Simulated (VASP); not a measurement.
# HgS: transverse stress against strain

HgS (zinc blende, F-43m, 26.994 Å³/atom and stress up to 0.10 GPa in the relaxed cell, cube axes along x, y and z) under a strain ε along a cube axis (axis z), the other axes held. PBE in VASP (plane waves, PAW), 480 eV, 10×10×10 Γ-centred mesh, Methfessel-Paxton smearing 0.10 eV; ions are relaxed, or left where forces stay under 0.02 eV/Å, within the symmetry of each cell. Against the start cell, which lies near the measured one, the relaxed cell differs by 7.9 % in volume; the values below rest on it. Stress is positive for a compressed cell.

Here s stands for strain and y for stress xx.

```
strain (%)  stress xx (GPa)
----------  ---------------
-1.50                  0.75
-1.00                  0.51
-0.50                  0.34
0.00                   0.10
0.50                  -0.18
1.00                  -0.40
1.50                  -0.61
3.00                      ?
```

The 7 complete rows are fitted with a straight line, y against s. Means: s 0, y 0.073. About the means, the sum of products is -3.2100 and the sum of squares of s is 7.0000; the slope is their ratio. Least squares gives y = 0.073 - 0.4586·s. Residuals (row less fit): -0.011, -0.022, 0.038, 0.027, -0.024, -0.014, 0.005; standard error 0.027 (degrees of freedom: 5). The slope gives the elastic constant C12 = 46 ± 1 GPa (± standard error of the fit, which holds the terms cut off).

**Question.** Predict the withheld y at s = 3.00 from the fit, and compare with the calculation.

**Answer.** y = 0.073 - 0.4586 × 3.0 = -1.303 GPa. The calculation gives -1.20 GPa, 0.103 GPa above the prediction (5.3 % of the range of y in the table). The row lies outside the fitted rows, so this is an extrapolation. From the scatter of the fitted rows alone, a prediction at this place has a standard error of 0.041 GPa, so the miss is 2.5 times that.

A polynomial of degree 2 through the 12 other runs of the series gives -1.21 there, so most of the miss is curvature that the fit leaves out. This level leaves no gap over 0.05 eV at strain -1.50, -1.00, -0.50, 0.00, 0.50, 1.00, 1.50, 3.00 %. Spin-orbit coupling is left out, which can shift these values for the heavy elements here. HgS is here metacinnabar; cinnabar is the stable form. Rows are the converged runs of the series near zero and its far end, less any whose ions stayed unrelaxed beside relaxed ones; series whose fitted rows scatter by over a few per cent of the range, as at a crossing or softening among them, aren't shown in this form. Most that stay on the fit to the last digits aren't either.
